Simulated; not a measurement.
A stack in vacuum: Sc-slab (1×1) on MoSSe (1×1), started at parallel, shifted by (2/3,1/3) (MoSSe trigonal-prismatic (1H), lying below with its Se face towards the four-layer Sc slab; facing atoms over hollows or bridges; layers strained to one cell); the local minimum reached from a spacing of 2.9 Å, and another start can end elsewhere.

All values below come from PBE+D3(BJ) (plane waves to 420 eV, PAW). Scalar-relativistic, without spin–orbit coupling; the runs are not spin-polarised. Its k-point mesh 15×15×1, Fermi–Dirac width 0.05 eV. A dipole correction is on.

Question: Predict its spacing, binding and band alignment.

Answer: The gap between facing atomic planes is 2.25 Å and the step of the vacuum level across the stack (top less bottom) comes out as -1.34 eV. The in-plane strain of Sc-slab against the same thin slab relaxed alone comes out as -0.6 %, the interaction energy of the frozen layers is -123.6 meV/Å² and the interaction energy without the D3 term at this geometry is -67.6 meV/Å². The work functions of the lower and upper faces comes out as 4.96 and 3.62 eV and the estimate of the barrier from a rigid shift of the sheet's edges is withheld, since binding this strong or this close can mix the sheet's bands with the metal's. The work function of the free Sc-slab face is 3.58 eV and the electron barrier by the Schottky–Mott rule, from the layers frozen as in the stack comes out as -0.11 eV.
